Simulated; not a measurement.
Take CsSnI$_{3}$ in the cubic perovskite structure (space group Pm-3m, No. 221; a = 6.271 Å) as the base. Axes: x, y, z lie along the cube axes.

The values are results of DFT with PBE, PAW potentials and a 420 eV plane-wave cutoff, spin-orbit coupling left out, not measurements.

For the base:

Volume per atom: 49.33 Å³

The change: compressive biaxial strain of 2.50 % in the plane normal to [111], as in epitaxy on a mismatched substrate; the out-of-plane cell vector and the atoms relax.

Q: Estimate the effect on the volume per atom and in-plane stress.

A: The volume per atom decreases by 0.76 Å³ (49.33 Å³ → 48.57 Å³); the mean in-plane stress (compression positive) amounts to +0.5 GPa.

Stability against distortions was not tested. Many cubic perovskites are stable only at high temperature; tilts and polar distortions were not tested.
